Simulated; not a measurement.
Here is the system:

End structure of the (113) surface of silicon, 1 pair of surface atoms bonded, B on one of 4 atoms under the surface, Cl on every dangling bond (bottom of the slab: built like the top, H on every dangling bond, free):

```
CELL_PARAMETERS angstrom
      7.73575     0.00000     0.00000
      1.93394     6.41414     0.00000
      0.00000     0.00000    33.00000
ATOMIC_POSITIONS crystal
  Si 0.08882 0.01115 0.28877
  Si 0.40311 0.00579 0.28819
  Si 0.40124 0.35698 0.29749
  Si 0.91875 0.36400 0.29806
  Si 0.13523 0.46858 0.33623
  Si 0.63719 0.44428 0.33278
  Si 0.53872 0.81111 0.34585
  Si 0.05009 0.82844 0.34794
  Si 0.27600 0.90808 0.38697
  Si 0.76855 0.91139 0.38224
  Si 0.68037 0.27309 0.39627
  Si 0.18293 0.27481 0.39754
  Si 0.41056 0.36473 0.43495
  Si 0.90797 0.36276 0.43445
  Si 0.81701 0.72928 0.44560
  Si 0.31875 0.72649 0.44832
  Si 0.54545 0.81818 0.48466
  Si 0.04545 0.81818 0.48466
  Si 0.95455 0.18182 0.49715
  Si 0.45455 0.18182 0.49715
  Si 0.68524 0.26649 0.53701
  Si 0.18191 0.26877 0.53414
  Si 0.08717 0.63245 0.54626
  Si 0.59277 0.63723 0.54707
  Si 0.82114 0.72223 0.58619
  Si 0.31425 0.72808 0.58343
  Si 0.20070 0.09740 0.59671
  Si 0.75600 0.08971 0.60110
  B  0.96367 0.17758 0.63120
  Si 0.45727 0.16055 0.63067
  Si 0.36051 0.51854 0.64259
  Si 0.87212 0.49772 0.64374
  Si 0.08434 0.64022 0.67845
  Si 0.58434 0.62292 0.67951
  Si 0.39926 0.97588 0.68724
  Si 0.07452 0.00104 0.68036
  H  0.04147 0.91745 0.25048
  H  0.49069 0.91522 0.24905
  H  0.37156 0.46986 0.25748
  H  0.89158 0.47791 0.25819
  Cl 0.11237 0.54352 0.73825
  Cl 0.60526 0.51310 0.73834
  Cl 0.45625 0.06369 0.74460
  Cl 0.96468 0.09084 0.73721
```

Set-up: 44 atoms, 16.9 Å thick at the start with caps and adatoms; mesh 4x5x1; 0.025 eV smearing; dipole correction on; 4 atoms held, the rest relaxed; no symmetry held; spin-polarised, no spin-orbit, no U. The slab shows no gap on its mesh. The starting moment vanished. It is one candidate, not shown to be the stable structure of the face.

### Question
Give the work function of the top face at the level PBE run with an electronic-structure code.

### Answer
6.27 eV
